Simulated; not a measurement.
## Hf (Im-3m, No. 229; start COD 1522789; high-temperature phase): properties by level of theory

| level (code) | equilibrium lattice constant a (Å) | bulk modulus B0 (GPa) | cohesive energy (eV/atom) |
|---|---|---|---|
| LDA | 3.443 | 115 | 7.38 |
| PBE | 3.545 | 99.5 | 6.23 |
| PBEsol | 3.490 | 107 | 6.90 |

Caveats: the bulk modulus is −V dP/dV from two relaxed cells at ±2 % in volume (LDA, PBE, PBEsol); the relaxation could not lower the start's symmetry, so the cell can be a saddle point above a distorted one (LDA, PBE, PBEsol). The program's density-functional and Hartree–Fock values are scalar-relativistic unless marked +SOC, with PAW data made under PBE.

Static lattice: no zero-point or thermal effects.

The program is a first-principles code.
